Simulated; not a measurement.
**Solutes at Σ5 (310) [001] symmetric tilt in Si (diamond structure)**

Method: PBE (plane waves to 420 eV, PAW).

One solute atom a bicrystal cell (high coverage), four sites within some 4 Å of a boundary against the site farthest from both (5 Å or so); the lowest of the four is given, negative where the solute is drawn in.

No spin-orbit coupling.

```
solute                      segregation energy (eV)
--------------------------  -----------------------
one Si atom replaced by B                     -0.15
one Si atom replaced by Al                   -0.035
one Si atom replaced by As                        ?
one Si atom replaced by Sb                    -0.12
one Si atom replaced by P                         ?
one Si atom replaced by Ga                   -0.039
one Si atom replaced by C                     -0.36
one Si atom replaced by Ge                   -0.027
```

Task: What belongs in the gaps?

Result: 
- one Si atom replaced by As, segregation energy (eV): -0.15
- one Si atom replaced by P, segregation energy (eV): -0.13
